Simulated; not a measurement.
Response to strain in Hf3N4

Consider Hf₃N₄ (space group I-43d, No. 220; a = 6.651 Å). Axes: x, y, z lie along the cube axes.

Strains are applied to the cell and any free atomic positions relax.

Level of theory: PBEsol/PAW, no SOC.

```
variant                         band gap  gap character   pressure  volume per atom
------------------------------  --------  -------------  ---------  ---------------
base                             1.02 eV    direct at Γ  -0.01 GPa         10.51 Å³
isotropic strain −3.08 %             [?]            [?]  30.79 GPa          9.57 Å³
uniaxial strain ε_xx = +1.44 %   0.93 eV    direct at Γ        [?]         10.66 Å³
tensor shear ε_xy = +1.88 %      1.01 eV    direct at Γ   0.66 GPa         10.50 Å³
```

Complete the table.


- isotropic strain −3.08 %, band gap: 1.13 eV
- isotropic strain −3.08 %, gap character: indirect, Γ–H (25 % along) → Γ
- uniaxial strain ε_xx = +1.44 %, pressure: -3.36 GPa

With Hf present, leaving out spin-orbit coupling can change the band edges. No phonon test of stability was made. k-point labels follow each cell's own Brillouin zone.
